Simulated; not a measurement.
# Step by step: energy of one form of K3Mo(OF)3 over another

Consider the energy of one form of K3Mo(OF)3 over another. The value is E(A) − E(B), in meV per atom.

A: K3Mo(OF)3 (Fmm2), 10 atoms in the cell; this is a structure built by hand that this text hasn't matched to a measured one; spin state with PBE: run without spin.
```
CELL_PARAMETERS angstrom
      0.00000     4.51539     4.65743
      4.37190     0.00000     4.65743
      4.37190     4.51539     0.00000
ATOMIC_POSITIONS crystal
  K  0.78495 0.78495 0.71505
  K  0.28495 0.28495 0.21505
  K  0.50628 0.50628 0.49372
  Mo 0.01521 0.01521 0.98479
  F  0.77389 0.21724 0.78276
  F  0.21724 0.77389 0.22611
  O  0.76904 0.17158 0.23096
  O  0.17158 0.76904 0.82842
  O  0.20405 0.20405 0.79595
  F  0.77283 0.77283 0.22717
```

B: K3Mo(OF)3 (R3m), 10 atoms in the cell; this is a structure built by hand that this text hasn't matched to a measured one; spin state with PBE: run without spin.
```
CELL_PARAMETERS angstrom
      3.16041     1.82466     5.28217
     -3.16041     1.82466     5.28217
      0.00000    -3.64933     5.28217
ATOMIC_POSITIONS crystal
  K  0.26974 0.26974 0.26974
  K  0.77191 0.77191 0.77191
  K  0.50211 0.50211 0.50211
  Mo 0.01360 0.01360 0.01360
  O  0.20737 0.77023 0.20737
  F  0.78132 0.19501 0.78132
  O  0.20737 0.20737 0.77023
  F  0.78132 0.78132 0.19501
  O  0.77023 0.20737 0.20737
  F  0.19501 0.78132 0.78132
```

Setting: static, neutral cells (PAW) whose structures rest at the PBE level. The program runs with its default PAW set. A dispersion term (D3(BJ), or D4 for r2SCAN) was computed beside these levels and is taken off wherever the name lacks it. No Hubbard U is applied. No phonons were computed, so the higher form may be unstable once its symmetry is let go.

Total energies of the cells in eV, at zero smearing width. They compare only within one column; the weights balance every element.

```json
[
 {"cell": "A: K3Mo(OF)3 (Fmm2)", "atoms": "10", "weight": "+1", "PBE": "-13704.85360"},
 {"cell": "B: K3Mo(OF)3 (R3m)", "atoms": "10", "weight": "−1", "PBE": "-13705.71248"}
]
```

PBE: (-13704.85360) − (-13705.71248) = 0.859 eV; dividing by 10 atoms gives 86 meV/atom.

What follows from the PBE value: Against the thermal energy at 300 K, k_BT = 25.9 meV, the difference of 85.9 meV per atom is 3.3 k_BT. To turn the order at 1000 K, where k_BT = 86.2 meV, the higher one would need 1.00 k_B per atom more entropy.
